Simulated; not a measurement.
Worked example: self-consistent single point of RbScS2O8 (P321, 12 atoms in the cell) in the unnamed code.

Level of theory: HSE06, default PAW files made with PBE (plane waves; the unnamed code).

```yaml
crystal:
  lattice:
    - [5.06570, 0.00000, 0.00000]
    - [-2.53285, 4.38703, 0.00000]
    - [0.00000, 0.00000, 8.77903]
  atoms:
    - { symbol: Rb, position: [0.00000, 0.00000, 0.50000] }
    - { symbol: Sc, position: [0.00000, 0.00000, 0.00000] }
    - { symbol: S, position: [0.33333, 0.66667, 0.21060] }
    - { symbol: S, position: [0.66667, 0.33333, 0.78940] }
    - { symbol: O, position: [0.09596, 0.36174, 0.15138] }
    - { symbol: O, position: [0.63826, 0.73422, 0.15138] }
    - { symbol: O, position: [0.26578, 0.90404, 0.15138] }
    - { symbol: O, position: [0.36174, 0.09596, 0.84862] }
    - { symbol: O, position: [0.73422, 0.63826, 0.84862] }
    - { symbol: O, position: [0.90404, 0.26578, 0.84862] }
    - { symbol: O, position: [0.33333, 0.66667, 0.37682] }
    - { symbol: O, position: [0.66667, 0.33333, 0.62318] }
```

Reference input (self-consistent single point, DFT, HSE06, plane waves, default PAW files made with PBE): basis.ecutwfc = 420 eV; kpoints.mp_grid.grid = 4 4 2; hamiltonian.xc = hse06; hamiltonian.pseudopotentials = {kind: paw} (the program's default PAW files); scf.occupations.method = fixed. This run's input differs from it in these lines:

Unnamed-code input:
```diff
@@ -23,3 +23,3 @@
   mp_grid:
-    grid: [4, 4, 2]
+    grid: [5, 5, 3]
 hamiltonian:
```

Log, with long lists cut:

```
   [... inner SCF lines left out ...]
SCF 1 stopped early in 3 iterations: F = -11751.167489 eV  dr2 = 4.70e-4
Functional: x = pbe(κ = 0.804, μ = 0.2195149727645171) + 0.25 (exact − pbe) at short range (hse, ω = 0.20786987370883472 Å⁻¹), c = pbe(β = 0.06672455060314922); HSE06 as pw.x's `hse` composes it (authors' and Libxc's form: `xc: wpbeh`)
Exchange kernel: α = 0.2500, screened, ω = 0.2079 Å⁻¹, Wigner–Seitz truncation, v(0) = 1046.8542 eV·Å³, q-mesh 5×5×3, nearest image of the exchange supercell L = 25.33 Å, pair-density grid 24×24×45, without the augmentation charges, whose exchange [...]
   [... lines left out ...]
hybrid outer 2: dexx = +1.681e-6 eV, tail = 3.25e-8 eV, Δε = 1.38e-3 eV (about 3.08e-5 eV left of the loop's levels), ΔF = 1.57e-2 eV/Å (tail 1.49e-3)
Exchange kernel: α = 0.2500, screened, ω = 0.2079 Å⁻¹, Wigner–Seitz truncation, v(0) = 1046.8542 eV·Å³, q-mesh 5×5×3, nearest image of the exchange supercell L = 25.33 Å, pair-density grid 24×24×45, without the augmentation charges, whose exchange [...]
SCF 4 converged in 2 iterations: F = -11753.700288 eV  dr2 = 2.35e-10
hybrid outer 3: dexx = +1.212e-9 eV, tail = 5.68e-10 eV, Δε = 3.86e-5 eV (about 5.65e-6 eV left of the loop's levels), ΔF = 2.09e-4 eV/Å (tail 1.92e-4)
solve of the band table under the exchange operator …
hybrid SCF converged: 3 outer / 15 inner (+3 warm-up), last move |dexx| = 1.21e-9 eV, tail = 5.68e-10 eV
Stability not checked (fock_operator)
Free energy (F): -11753.700288 eV
Frozen-core exchange: fock
Internal energy: -11753.700288 eV  (E = F + TS)
E sigma→0 (E₀):  -11753.700288 eV
Fermi energy:    1.086160 eV
--- Forces (eV/Å), atoms counted from 1 ---
   [... lines left out ...]
  atom  12  O      0.00000000    -0.00000000     0.93069634
--- Stress (GPa, compression-positive) ---
       -4.197423       0.000000      -0.000000
        0.000000      -4.197423       0.000000
       -0.000000       0.000000      -4.340941
  P = ⅓ Tr σ = -4.2453 GPa (-42.453 kbar)
  The stress holds the Pulay correction. Without it, at fixed plane waves, as pw.x and ABINIT print it: P = -4.6089 GPa
```

The run converged, with 18 iterations in all over 4 SCF loops. Against the reference run the free energy is nearly the same (within 1 meV/atom), the pressure moves little (-4.24 to -4.25 GPa), the largest force stays at 0.931 eV/Å and the gap on the mesh goes from 6.353 to 6.342 eV.

The starting cell comes from a database of computed structures (which also holds hypothetical and non-ambient phases and stackings), without a prior relaxation at this level. Its lattice was rescaled by a random factor within 2.5 % of one. With a pressure of about -4 GPa the cell is away from its equilibrium volume at this level. The unnamed code's pressure includes its estimate of the finite-basis (Pulay) stress.

Cost on one core of a shared machine: roughly 4 min.
